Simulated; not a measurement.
Functionals compared on H on the 1x1 (10-10) surface of wurtzite AlN (cut with top plane Al + N), one in a 2x1 cell, started at the site 'top N', in the program (plane waves, PAW). The structure was relaxed with PBE; the other rows are single points on it, each with its references at the same level. Cutoff 420 eV (500 eV for r2SCAN). The points keep PBE's geometry, so the relaxation of a polaron and the settling of charge on one site are left out.

Host crystal: wurtzite AlN, with a band gap (PBE, scalar-relativistic without spin-orbit coupling).

Set-up: 33 atoms, 8.9 Å thick at the start under the adsorbate (thin: gaps and levels are the slab's own); mesh 3x4x1; 0.01 eV smearing; dipole correction on; 16 atoms held, the rest relaxed; held to the start's symmetry, so lower structures may exist; spin-polarised, ending with about 1.0 μB a cell; orders that need a larger cell were not tried, no spin-orbit, no U, no dispersion correction. At the end it is bonded to N. In PBE it is, or lies within 0.03 eV of, the lowest of the starts that converged. These notes are the PBE run's. r2SCAN: The program's check for a lower electronic state was not made. Adsorption energies are against ½ H2(g). A negative adsorption energy means that the adsorbate is more stable on the surface than in its reference.

```tsv
functional	adsorption energy (eV)	magnetic moment of the cell (μB)	rough cost of the single point
PBE	-0.23	1.00	–
RPBE	[?]	1.00	very roughly 3 core-minutes
r2SCAN	-0.30	1.00	very roughly 6 core-minutes
```

**Question.** Some entries are withheld; supply them.

**Answer.** 
- RPBE, adsorption energy (eV): -0.17

The program is a quantum-chemistry and plane-wave code.
